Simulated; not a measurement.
Response to strain in AlSb

Consider AlSb in the zinc blende structure (space group F-43m, No. 216; a = 6.1570 Å). Axes: x, y, z lie along the cube axes.

Strains are applied to the cell and any free atomic positions relax; under biaxial strain the out-of-plane vector relaxes too.

Calculations: PBEsol (plane waves to 420 eV, PAW, no spin-orbit coupling).

Candidates:
(a) biaxial strain +3.38 %, plane normal [001], relaxed out of plane
(b) biaxial strain −1.51 %, plane normal [001], relaxed out of plane
(c) biaxial strain −1.86 %, plane normal [111], relaxed out of plane

Notes on the quantities. energy relative to the base: free energy F.

Q: Order them by energy relative to the base, highest first.

A: (a) biaxial strain +3.38 %, plane normal [001], relaxed out of plane (+16 meV/atom), (c) biaxial strain −1.86 %, plane normal [111], relaxed out of plane (+7.6 meV/atom), (b) biaxial strain −1.51 %, plane normal [001], relaxed out of plane (+3.5 meV/atom)

Whether these cells are dynamically stable was not tested.

The program is an electronic-structure code.
